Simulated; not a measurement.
Consider a 72-atom cell of (B,Al)N started in the wurtzite structure, site fractions B 0.389, Al 0.611, short-range order -0.05 in the first shell of the mixed sites (0 is random, a negative value favours unlike neighbours), space group P1 at the end. Its start:

```yaml
crystal:
  lattice:
    - [8.86227, 0.06219, 0.10948]
    - [-4.37716, 7.59230, -0.02984]
    - [0.11820, 0.03103, 9.39316]
  atoms:
    - { symbol: Al, position: [0.11724, 0.22944, 0.00220] }
    - { symbol: B, position: [0.11525, 0.21660, 0.49559] }
    - { symbol: B, position: [0.10354, 0.55401, 0.01846] }
    - { symbol: Al, position: [0.11178, 0.54872, 0.47689] }
    - { symbol: Al, position: [0.12375, 0.89913, 0.00559] }
    - { symbol: B, position: [0.12667, 0.90266, 0.49840] }
    - { symbol: B, position: [0.43604, 0.21304, 0.00501] }
    - { symbol: B, position: [0.43710, 0.22389, 0.48965] }
    - { symbol: Al, position: [0.42767, 0.55038, 0.00299] }
    - { symbol: B, position: [0.46440, 0.55692, 0.50632] }
    - { symbol: B, position: [0.44330, 0.89544, 0.00862] }
    - { symbol: Al, position: [0.43289, 0.88697, 0.49252] }
    - { symbol: Al, position: [0.76848, 0.22938, 0.00378] }
    - { symbol: Al, position: [0.77143, 0.21726, 0.48941] }
    - { symbol: B, position: [0.82871, 0.57836, 0.01914] }
    - { symbol: Al, position: [0.76980, 0.55868, 0.49502] }
    - { symbol: Al, position: [0.77102, 0.88837, 0.99642] }
    - { symbol: B, position: [0.85444, 0.93330, 0.52231] }
    - { symbol: B, position: [0.22888, 0.10751, 0.25730] }
    - { symbol: Al, position: [0.22595, 0.11598, 0.73356] }
    - { symbol: B, position: [0.24490, 0.40025, 0.27425] }
    - { symbol: Al, position: [0.21579, 0.44164, 0.74073] }
    - { symbol: Al, position: [0.21597, 0.77753, 0.23680] }
    - { symbol: Al, position: [0.22492, 0.77488, 0.75733] }
    - { symbol: B, position: [0.53577, 0.10923, 0.24626] }
    - { symbol: Al, position: [0.55441, 0.11282, 0.75200] }
    - { symbol: Al, position: [0.54883, 0.42764, 0.23639] }
    - { symbol: Al, position: [0.55043, 0.43165, 0.75839] }
    - { symbol: Al, position: [0.54379, 0.76957, 0.25884] }
    - { symbol: Al, position: [0.56303, 0.78314, 0.73434] }
    - { symbol: Al, position: [0.89876, 0.12270, 0.25400] }
    - { symbol: B, position: [0.89592, 0.12022, 0.73989] }
    - { symbol: B, position: [0.88932, 0.44570, 0.24064] }
    - { symbol: Al, position: [0.89444, 0.44635, 0.75387] }
    - { symbol: Al, position: [0.89367, 0.78859, 0.25915] }
    - { symbol: Al, position: [0.89567, 0.77941, 0.74618] }
    - { symbol: N, position: [0.13917, 0.22456, 0.20194] }
    - { symbol: N, position: [0.09320, 0.21340, 0.67121] }
    - { symbol: N, position: [0.07661, 0.54427, 0.17920] }
    - { symbol: N, position: [0.11127, 0.55817, 0.67479] }
    - { symbol: N, position: [0.12141, 0.92151, 0.19962] }
    - { symbol: N, position: [0.11833, 0.89006, 0.67103] }
    - { symbol: N, position: [0.42667, 0.19292, 0.18378] }
    - { symbol: N, position: [0.44838, 0.22087, 0.65699] }
    - { symbol: N, position: [0.41147, 0.53310, 0.20046] }
    - { symbol: N, position: [0.44598, 0.54900, 0.67516] }
    - { symbol: N, position: [0.45554, 0.91029, 0.18247] }
    - { symbol: N, position: [0.44498, 0.89238, 0.68555] }
    - { symbol: N, position: [0.76799, 0.23347, 0.20078] }
    - { symbol: N, position: [0.78871, 0.21308, 0.69239] }
    - { symbol: N, position: [0.78751, 0.55563, 0.18053] }
    - { symbol: N, position: [0.77482, 0.55155, 0.68961] }
    - { symbol: N, position: [0.77320, 0.89152, 0.19229] }
    - { symbol: N, position: [0.80185, 0.91658, 0.68043] }
    - { symbol: N, position: [0.22573, 0.11081, 0.43803] }
    - { symbol: N, position: [0.24144, 0.12235, 0.93343] }
    - { symbol: N, position: [0.20648, 0.40126, 0.42851] }
    - { symbol: N, position: [0.20100, 0.45774, 0.94187] }
    - { symbol: N, position: [0.20517, 0.79149, 0.43484] }
    - { symbol: N, position: [0.23572, 0.77347, 0.96268] }
    - { symbol: N, position: [0.53822, 0.12306, 0.41807] }
    - { symbol: N, position: [0.53103, 0.09976, 0.95072] }
    - { symbol: N, position: [0.53338, 0.43361, 0.44078] }
    - { symbol: N, position: [0.53022, 0.40810, 0.95842] }
    - { symbol: N, position: [0.52052, 0.73454, 0.45158] }
    - { symbol: N, position: [0.54266, 0.78946, 0.94145] }
    - { symbol: N, position: [0.90696, 0.10318, 0.44969] }
    - { symbol: N, position: [0.89211, 0.11727, 0.91891] }
    - { symbol: N, position: [0.88368, 0.44607, 0.41419] }
    - { symbol: N, position: [0.90288, 0.47185, 0.95115] }
    - { symbol: N, position: [0.90642, 0.80827, 0.45826] }
    - { symbol: N, position: [0.88535, 0.75798, 0.94898] }
```

The mixing enthalpy is taken against the end members in the wurtzite type (which need not be the stable form of BN), relaxed in the same cell and mesh.

Method: PBE (plane waves to 420 eV, PAW). Scalar-relativistic, without spin–orbit coupling; PBE gaps are too small against experiment. Its k-point mesh 2×2×2, Fermi–Dirac width 0.01 eV.

| end member | weight | volume per atom (Å³) | PBE gap (eV) |
|---|---|---|---|
| BN | 0.389 | 5.97 | 5.23 |
| AlN | 0.611 | 10.64 | 4.03 |

Task: Predict the alloy's volume, bond lengths, mixing enthalpy and gap.

Result: The volume per atom is 8.77 Å³, the Al–N bonds comes out as 1.878 Å on average, from 1.783 to 2.014 (88) and the B–N bonds is 1.639 Å on average, from 1.505 to 1.808 (54). The mixing enthalpy per site of the mixed sublattice is 500 meV. The departure of the mean lattice parameter from Vegard's line is +0.6 % and the PBE gap over the mesh and listed points off it is 3.78 eV.
